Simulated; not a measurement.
Consider TlCl in the CsCl type structure (space group Pm-3m, No. 221; a = 3.9001 Å). Axes: x, y, z lie along the cube axes.

The values are results of an electronic-structure code, PBE, PAW, cutoff 420 eV, no spin-orbit coupling, not measurements.

Strains are applied to the cell and any free atomic positions relax.

One change was made to it. Results:

```csv
quantity,base,after
hole mass,"0.31 mₑ along k, 0.64 mₑ across (at X)","0.61 mₑ along x, 0.30 mₑ along y, 0.66 mₑ along z (at X)"
energy relative to the base (free energy F),0 meV/atom,+0.4 meV/atom
"pressure (mean of the normal stresses, compression positive)",0.00 GPa,0.22 GPa
```

Q: Which of these changes matches the shifts?
(A) uniaxial strain ε_zz = −3.00 %
(B) uniaxial strain ε_zz = −1.00 %
(C) uniaxial strain ε_zz = −2.50 %
(D) uniaxial strain ε_zz = −2.00 %

A: B, uniaxial strain ε_zz = −1.00 %. For comparison, the hole mass in the other runs: uniaxial strain ε_zz = −2.50 % gives 0.56 mₑ along x, 0.29 mₑ along y, 0.70 mₑ along z (at X); uniaxial strain ε_zz = −2.00 % gives 0.58 mₑ along x, 0.29 mₑ along y, 0.69 mₑ along z (at X); uniaxial strain ε_zz = −3.00 % gives 0.55 mₑ along x, 0.28 mₑ along y, 0.72 mₑ along z (at X).

With Tl present, leaving out spin-orbit coupling can change the band edges. The levels and masses belong to the bands next to the band gap. Masses are band curvatures over ±0.01 Å⁻¹ around the edge. Along k means along the line from Γ to the band edge. Whether these cells are dynamically stable was not tested.
